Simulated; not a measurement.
# Cd: uniaxial strain ε_xx = −2.50 %

Base system: Cd in the hcp (Mg type) structure (space group P6_3/mmc, No. 194; a = 3.029 Å, c = 5.759 Å; relaxed with 0.1 eV smearing). Axes: x lies along a and z along c of the hexagonal cell.

One thing is altered: uniaxial strain ε_xx = −2.50 %, all other strain components held at zero; the atoms relax in the strained cell.

Computed with DFT with PBE, PAW potentials and a 420 eV plane-wave cutoff, scalar-relativistic without spin-orbit coupling. k-mesh 22×22×10 (Γ-centred); smearing 0.1 eV (Fermi–Dirac).

```tsv
quantity	base	changed	shift
volume per atom	22.89 Å³	22.31 Å³	-0.572 Å³
space group	P6_3/mmc (No. 194)	Cmcm (No. 63)	–
shortest interatomic distance	3.029 Å	2.954 Å	-0.0757 Å
energy relative to the base (free energy F)	0 meV/atom	+4.0 meV/atom	+4.0 meV/atom
pressure (mean of the normal stresses, compression positive)	0.0 GPa	1.5 GPa	+1.5 GPa
band gap	zero	zero	–
stress (xx, yy, zz, yz, xz, xy; compression positive)	–	(2.4, 1.2, 0.8, 0.0, 0.0, 0.0) GPa	–
```

Final structure:

```
Cd
1.0
    2.95370     0.00000     0.00000
   -1.47685     2.62357     0.00000
    0.00000     0.00000     5.75892
Cd
2
Direct
  0.67208   0.34416   0.75000
  0.32792   0.65584   0.25000
```

Whether these cells are dynamically stable was not tested.
